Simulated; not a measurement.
## ZnGeP2: response to strain

Base system: ZnGeP$_{2}$ in the chalcopyrite structure (space group I-42d, No. 122; a = 5.3740 Å, c = 10.6255 Å).

Strains are applied to the cell and any free atomic positions relax.

Computed with LDA (plane waves to 420 eV, PAW, scalar-relativistic without spin-orbit coupling).

Notes on the quantities. energy relative to the base: free energy F.

```json
[
 {"isotropic strain (%)": "-3", "energy relative to the base (meV/atom)": "47.9"},
 {"isotropic strain (%)": "-2.25", "energy relative to the base (meV/atom)": "26.2"},
 {"isotropic strain (%)": "-1.5", "energy relative to the base (meV/atom)": "11.3"},
 {"isotropic strain (%)": "-0.75", "energy relative to the base (meV/atom)": "?"},
 {"isotropic strain (%)": "0", "energy relative to the base (meV/atom)": "0.0"}
]
```

Question: Fit ΔE = Aε² + Bε³ (ε in %) to the rows shown and predict the withheld row.

Answer: Least squares on the printed values gives A = 4.73 and B = -0.20 meV/atom (largest residual 0.0 meV/atom); this predicts 2.7 meV/atom, and the run gives 2.7 meV/atom, in agreement.

Whether these cells are dynamically stable was not tested.

The program is a first-principles code.
